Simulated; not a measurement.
# TlF (Pbcm, No. 57)

These are HSE06 (plane waves, PAW) values and carry that method's errors.

Run with plane-wave cutoff 500 eV, 4×4×4 k mesh, gaussian smearing 0.02 eV, scalar-relativistic PAW data made under PBE.

Cell (relaxed with r²SCAN):

Space group Pbcm (No. 57); a = 6.223 Å, b = 5.604 Å, c = 5.028 Å, α = β = γ = 90.00°

| atom | site | symmetry | x | y | z |
|---|---|---|---|---|---|
| Tl | 4d | ..m | 0.7476 | 0.0083 | 0.2500 |
| F | 4d | ..m | 0.1336 | 0.0813 | 0.2500 |

| Property | Value |
|---|---|
| band gap | 4.02 eV (on the SCF k mesh) |

Note: cell and atoms aren't relaxed at this level (largest force component 0.03 eV/Å, pressure 1.4 GPa); the cell has widely spaced layers and the level no dispersion term, so their spacing and the moduli can rest on weak binding.

Spin–orbit coupling is not included; with these elements it can move the gap by several tenths of an eV or more.

The computed numbers hold no vibrational or temperature effects.

Computing time: about 9 core-minutes (a rough figure).
